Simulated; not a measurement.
Start of a relaxation of ZnO-ML on TiS2 (TiS2 octahedral (1T); facing atoms over hollows or bridges; ZnO-ML a predicted or substrate-bound sheet, here free; layers strained to one cell):

```yaml
crystal:
  lattice:
    - [3.37198, 0.00000, 0.00000]
    - [-1.68599, 2.92022, 0.00000]
    - [0.00000, 0.00000, 24.21000]
  atoms:
    - { symbol: S, position: [0.66667, 0.33333, 0.37175] }
    - { symbol: Ti, position: [0.00000, 0.00000, 0.43081] }
    - { symbol: S, position: [0.33333, 0.66667, 0.48988] }
    - { symbol: Zn, position: [0.66667, 0.33333, 0.62825] }
    - { symbol: O, position: [0.00000, 0.00000, 0.62825] }
```

These are PBE+D3(BJ) (plane waves to 420 eV, PAW) values and carry that method's errors. No spin–orbit coupling; the runs are not spin-polarised. Its k-point mesh 15×15×1, Fermi–Dirac width 0.05 eV. A dipole correction is on.

Held fixed: the whole cell; free forces relaxed under 0.012 eV/Å.

Problem. What does it relax into, and how much energy is released?

Solution. The energy falls by 0.037 eV, and the end has space group P3m1, which the start had and the run cannot lower; the largest move of an atom within the cell is 0.312 Å (Zn4).

```yaml
crystal:
  lattice:
    - [3.37198, 0.00000, 0.00000]
    - [-1.68599, 2.92022, 0.00000]
    - [0.00000, 0.00000, 24.21000]
  atoms:
    - { symbol: S, position: [0.66667, 0.33333, 0.37975] }
    - { symbol: Ti, position: [0.00000, 0.00000, 0.43871] }
    - { symbol: S, position: [0.33333, 0.66667, 0.49783] }
    - { symbol: Zn, position: [0.66667, 0.33333, 0.61536] }
    - { symbol: O, position: [0.00000, 0.00000, 0.61730] }
```
